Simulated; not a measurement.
The work function (top / bottom face where they differ) in a series of structures.

Cell A: a stack of composition MnCu6 built on Cu (fcc, Fm-3m) (111), with 6 atoms on that crystal's sites, 7 atoms, hexagonal cell of 2.57 Å (5.7 Å²), symmetry P3m1, 12.6 Å thick under 16 Å of vacuum, in-plane vectors held at the crystal's, which may strain the added film; planes from bottom to top: Cu × 6 | Mn; spin state with PBE: net moment 3.3 μB a cell, k-point mesh 21×21×1.
```
CELL_PARAMETERS angstrom
      2.56669     0.00000     0.00000
      1.28335     2.22282     0.00000
      0.00000     0.00000    28.57417
ATOMIC_POSITIONS crystal
  Cu 0.00000 0.00000 0.28022
  Cu 0.33333 0.33333 0.35296
  Cu 0.66667 0.66667 0.42607
  Cu 0.00000 0.00000 0.49939
  Cu 0.33333 0.33333 0.57281
  Cu 0.66667 0.66667 0.64660
  Mn 0.00000 0.00000 0.72195
```

Cell B: a stack of composition Cu6Pd built on Cu (fcc, Fm-3m) (111), with 6 atoms on that crystal's sites, 7 atoms, hexagonal cell of 2.57 Å (5.7 Å²), symmetry P3m1, 12.7 Å thick under 16 Å of vacuum, in-plane vectors held at the crystal's, which may strain the added film; planes from bottom to top: Cu × 6 | Pd; spin state with PBE: run without spin, k-point mesh 21×21×1.
```
Cu6Pd
1.0
    2.56669     0.00000     0.00000
    1.28335     2.22282     0.00000
    0.00000     0.00000    28.57417
Cu Pd
6 1
Direct
  0.00000   0.00000   0.28020
  0.33333   0.33333   0.35288
  0.66667   0.66667   0.42597
  0.00000   0.00000   0.49936
  0.33333   0.33333   0.57268
  0.66667   0.66667   0.64571
  0.00000   0.00000   0.72321
```

Cell C: a stack of composition Cu6Au built on Cu (fcc, Fm-3m) (111), with 6 atoms on that crystal's sites, 7 atoms, hexagonal cell of 2.57 Å (5.7 Å²), symmetry P3m1, 12.9 Å thick under 16 Å of vacuum, in-plane vectors held at the crystal's, which may strain the added film; planes from bottom to top: Cu × 6 | Au; spin state with PBE: run without spin, k-point mesh 21×21×1.
```
CELL_PARAMETERS angstrom
      2.56669     0.00000     0.00000
      1.28335     2.22282     0.00000
      0.00000     0.00000    28.57417
ATOMIC_POSITIONS crystal
  Cu 0.00000 0.00000 0.27905
  Cu 0.33333 0.33333 0.35177
  Cu 0.66667 0.66667 0.42484
  Cu 0.00000 0.00000 0.49824
  Cu 0.33333 0.33333 0.57155
  Cu 0.66667 0.66667 0.64411
  Au 0.00000 0.00000 0.73043
```

Cell D: a stack of composition Cu6Pt built on Cu (fcc, Fm-3m) (111), with 6 atoms on that crystal's sites, 7 atoms, hexagonal cell of 2.57 Å (5.7 Å²), symmetry P3m1, 12.7 Å thick under 16 Å of vacuum, in-plane vectors held at the crystal's, which may strain the added film; planes from bottom to top: Cu × 6 | Pt; spin state with PBE: run without spin, k-point mesh 21×21×1.
```
CELL_PARAMETERS angstrom
      2.56669     0.00000     0.00000
      1.28335     2.22282     0.00000
      0.00000     0.00000    28.57417
ATOMIC_POSITIONS crystal
  Cu 0.00000 0.00000 0.28002
  Cu 0.33333 0.33333 0.35270
  Cu 0.66667 0.66667 0.42583
  Cu 0.00000 0.00000 0.49922
  Cu 0.33333 0.33333 0.57261
  Cu 0.66667 0.66667 0.64544
  Pt 0.00000 0.00000 0.72417
```

Computed with an electronic-structure code (plane waves, PAW), the program's default PAW set, cutoff 420 eV. The structures are at rest with PBE, within the held lattices. Neutral cells; Fermi-Dirac smearing of at most 0.10 eV in the solids, energies taken to zero width. No structure search was made; lower ones may exist. The runs are scalar-relativistic, without spin-orbit coupling. No search over spin orders was made beyond those shown. No correction for cell size. A dispersion term ran beside these levels; it doesn't touch the electrons. Vacuum level less Fermi level; the slabs are metallic.

### Question
Give the work function (top / bottom face where they differ) (eV) at the level PBE, cell by cell.

### Answer
```
system          PBE
------  -----------
A       4.37 / 4.80
B       5.18 / 4.80
C       4.98 / 4.79
D       5.57 / 4.80
```

With PBE the top face's value is lowest for A and highest for D.

The program is an electronic-structure code.
